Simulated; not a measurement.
Consider this model of amorphous In$_{6}$Ga$_{6}$Zn$_{14}$O$_{32}$.

```yaml
crystal:
  lattice:
    - [9.09643, 0.00000, 0.00000]
    - [0.00000, 9.09643, 0.00000]
    - [0.00000, 0.00000, 9.09643]
  atoms:
    - { symbol: In, position: [0.95904, 0.25848, 0.14002] }
    - { symbol: In, position: [0.53520, 0.96462, 0.81916] }
    - { symbol: In, position: [0.10792, 0.45704, 0.84620] }
    - { symbol: In, position: [0.05853, 0.11523, 0.79645] }
    - { symbol: In, position: [0.02864, 0.02972, 0.42185] }
    - { symbol: In, position: [0.97593, 0.89176, 0.08331] }
    - { symbol: Ga, position: [0.17370, 0.55765, 0.21712] }
    - { symbol: Ga, position: [0.73326, 0.52300, 0.62472] }
    - { symbol: Ga, position: [0.60820, 0.75882, 0.08312] }
    - { symbol: Ga, position: [0.32606, 0.82791, 0.29856] }
    - { symbol: Ga, position: [0.66013, 0.07690, 0.19651] }
    - { symbol: Ga, position: [0.40426, 0.15715, 0.36907] }
    - { symbol: Zn, position: [0.83196, 0.56938, 0.97675] }
    - { symbol: Zn, position: [0.44651, 0.51877, 0.45089] }
    - { symbol: Zn, position: [0.23261, 0.82618, 0.86791] }
    - { symbol: Zn, position: [0.88478, 0.66831, 0.35374] }
    - { symbol: Zn, position: [0.49141, 0.39836, 0.10491] }
    - { symbol: Zn, position: [0.16280, 0.68502, 0.55483] }
    - { symbol: Zn, position: [0.30807, 0.16074, 0.00504] }
    - { symbol: Zn, position: [0.40051, 0.30316, 0.70504] }
    - { symbol: Zn, position: [0.72115, 0.16692, 0.56694] }
    - { symbol: Zn, position: [0.87516, 0.83148, 0.68704] }
    - { symbol: Zn, position: [0.71607, 0.25400, 0.90433] }
    - { symbol: Zn, position: [0.02914, 0.36096, 0.50782] }
    - { symbol: Zn, position: [0.58854, 0.81781, 0.46856] }
    - { symbol: Zn, position: [0.44942, 0.58604, 0.84168] }
    - { symbol: O, position: [0.91349, 0.06330, 0.62255] }
    - { symbol: O, position: [0.04456, 0.48319, 0.07421] }
    - { symbol: O, position: [0.01675, 0.87980, 0.85625] }
    - { symbol: O, position: [0.60260, 0.08044, 0.40198] }
    - { symbol: O, position: [0.61561, 0.55775, 0.01105] }
    - { symbol: O, position: [0.06994, 0.54869, 0.39585] }
    - { symbol: O, position: [0.53410, 0.49949, 0.67113] }
    - { symbol: O, position: [0.10388, 0.10073, 0.03956] }
    - { symbol: O, position: [0.39680, 0.31281, 0.48989] }
    - { symbol: O, position: [0.82880, 0.71747, 0.14089] }
    - { symbol: O, position: [0.36970, 0.51576, 0.23706] }
    - { symbol: O, position: [0.99400, 0.80946, 0.49523] }
    - { symbol: O, position: [0.26596, 0.00534, 0.38280] }
    - { symbol: O, position: [0.72150, 0.26720, 0.12017] }
    - { symbol: O, position: [0.69792, 0.62793, 0.44738] }
    - { symbol: O, position: [0.44885, 0.17856, 0.16505] }
    - { symbol: O, position: [0.86971, 0.60134, 0.76548] }
    - { symbol: O, position: [0.66092, 0.86157, 0.66250] }
    - { symbol: O, position: [0.92344, 0.29243, 0.89384] }
    - { symbol: O, position: [0.44004, 0.77979, 0.93711] }
    - { symbol: O, position: [0.36233, 0.72287, 0.47382] }
    - { symbol: O, position: [0.81827, 0.35608, 0.55015] }
    - { symbol: O, position: [0.15311, 0.30113, 0.68125] }
    - { symbol: O, position: [0.30591, 0.03336, 0.81963] }
    - { symbol: O, position: [0.34405, 0.37127, 0.91768] }
    - { symbol: O, position: [0.59276, 0.18393, 0.75449] }
    - { symbol: O, position: [0.52572, 0.84052, 0.25163] }
    - { symbol: O, position: [0.22075, 0.63749, 0.75847] }
    - { symbol: O, position: [0.17313, 0.76814, 0.17230] }
    - { symbol: O, position: [0.67295, 0.95765, 0.01712] }
    - { symbol: O, position: [0.87177, 0.02638, 0.24011] }
    - { symbol: O, position: [0.07136, 0.24106, 0.33773] }
```

Methods: PBE, scalar-relativistic without spin-orbit coupling; r2SCAN, scalar-relativistic without spin-orbit coupling; HSE06, scalar-relativistic without spin-orbit coupling. Neutral PBE cell, which sets geometry, pressure and energy: sampling: a 2×2×2 Γ-centred mesh; Fermi-Dirac width 0.02 eV; no spin polarisation. Exact exchange is cut at the faces of this 9 Å cell, which leaves hybrid gaps a finite-size error.

Preparation: random packing, a CHGNet melt and quench, and a DFT relaxation. O atoms were pushed apart under 1.9 Å during the dynamics, to hinder bonds among them. The hot cell started wider than the set density and was brought back towards it in steps. It is the lowest in DFT energy of 2 quenches. It is a model cell: composition and starting density were chosen by hand, and all elements were melted together. No dispersion term was used. A short ab initio anneal came between quench and relaxation. Its density started from a set value of 5.80 and ended at 5.59 g/cm³. The quench (nominally 170 K/ps over its main leg) was far faster than any real one, so the model tends to hold more defects than a real film. Values belong to this one cell and scatter from quench to quench. The volume was free in the relaxation, at fixed shape.

**Question.** Give the pressure, the energy against reference phases and the spacing of the highest filled and lowest empty levels.

**Answer.** 
The pressure on a 2×2×2 Γ-centred mesh is 0.08 GPa, the largest force and stress component on that mesh (the relaxation ran on the zone centre alone) is 0.08 eV/Å and 2.9 GPa and the energy relative to wurtzite ZnO + spinel ZnGa2O4 + bixbyite In2O3 (lowest mix at this level among the phases computed, not always the ambient ones) is 0.168 eV/atom. The level gap on a 2×2×2 Γ-centred mesh (PBE) is 0.64 eV. The level gap at the zone centre (PBE) is 0.63 eV and the level gap at the zone centre (r2SCAN) is 1.06 eV. The level gap at the zone centre (HSE06) is 2.20 eV. The distance between the nearest levels spread over more than a fifth of the atoms or a third of the atoms of their main element (six at least) (PBE, zone centre) is 0.76 eV.

**Question.** At PBE and the zone centre, how localised are the states just below and above the Fermi level (participation number: the atoms over which a state spreads)?

**Answer.** The highest filled state is spread over 6.8 atoms' worth, largest on O48, with weights by element (charge in smoothed Voronoi cells) O 0.84, Zn 0.14, Ga 0.01. The lowest empty state is spread over 54.8 atoms' worth, largest on In6, with weights by element (charge in smoothed Voronoi cells) O 0.50, Zn 0.26, In 0.15.

At PBE the levels at the filled edge of the gap are localised (band-tail or defect states).

Neighbours within In-In 3.12 Å, In-Ga 2.90 Å, In-Zn 2.90 Å, In-O 2.74 Å, Ga-Ga 2.68 Å, Ga-Zn 2.68 Å, Ga-O 2.30 Å, Zn-Zn 2.68 Å, Zn-O 2.60 Å, O-O 1.58 Å count as bonded. Two cations that share two anions don't count as bonded, nor two that share one unless they lie closer than In-In 3.04 Å, In-Ga 2.82 Å, In-Zn 2.82 Å, Ga-Ga 2.61 Å, Ga-Zn 2.61 Å, Zn-Zn 2.61 Å.

Added carriers, by the program with PBE, scalar-relativistic without spin-orbit coupling on the zone centre alone. Charged cells keep the cell fixed and stand in a uniform background, with no image correction, at a width of 0.01 eV; where the count is odd the moment is locked at 1 μB, unless the neutral cell bore moments. Each starts from the undistorted neutral geometry alone. PBE's self-interaction favours spread-out carriers, so it can miss traps that a hybrid finds.

**Question.** What happens at PBE when the cell takes an extra electron and the atoms relax?

**Answer.** Relaxation lowers the charged cell by 0.01 eV. The largest moves are Zn23 0.05 Å, Zn14 0.04 Å, O41 0.03 Å, O35 0.02 Å. The level that holds the added charge spreads over 54.8 atoms' worth, most on In6 (weight 0.03): a carrier spread over the cell. No bond crosses its cut-off with a change of over 0.15 Å (metal-metal contacts aside). Made neutral again at that geometry, the cell lies +0.01 eV from the neutral start.

**Question.** What happens at PBE when the cell takes a hole and the atoms relax?

**Answer.** Relaxation lowers the charged cell by 0.08 eV. The largest moves are Zn14 0.08 Å, O41 0.05 Å, O38 0.05 Å, Ga8 0.05 Å. The level that was emptied spreads over 11.7 atoms' worth, most on O48 (weight 0.19): a partly localised carrier. No bond crosses its cut-off with a change of over 0.15 Å (metal-metal contacts aside). Made neutral again at that geometry, the cell lies +0.10 eV from the neutral start (a closed shell was imposed there, with levels 0.37 eV apart, so this is an upper bound).
